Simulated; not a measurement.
# Smallest direct gap on the k points sampled of wurtzite BN (high-pressure phase) at several levels of theory

No measured value is used here.

```json
[
 {"level (code)": "LDA", "value (eV)": "8.23"},
 {"level (code)": "PBE", "value (eV)": "8.36"},
 {"level (code)": "r²SCAN", "value (eV)": "9.06"},
 {"level (code)": "PBE0", "value (eV)": "10.81"},
 {"level (code)": "r²SCAN0", "value (eV)": "11.24"},
 {"level (code)": "Hartree–Fock", "value (eV)": "___"},
 {"level (code)": "G0W0@PBE", "value (eV)": "___"}
]
```

Problem. Some entries are withheld; supply them.

Solution. 
- Hartree–Fock, value (eV): 18.69
- G0W0@PBE, value (eV): 10.58 ± 0.002

Computed values are for a static lattice.  A ± on a computed value is a rough bar: the spread of its extrapolation, a floor set from checks against published values, or a statistical error. Values are at published cells, not relaxed at each level; the cell for G0W0 is slightly wider in the plane than that for the other levels. Cutoffs and k meshes differ between the levels. The program's density-functional and Hartree–Fock values are scalar-relativistic unless marked +SOC, with PAW data made under PBE.
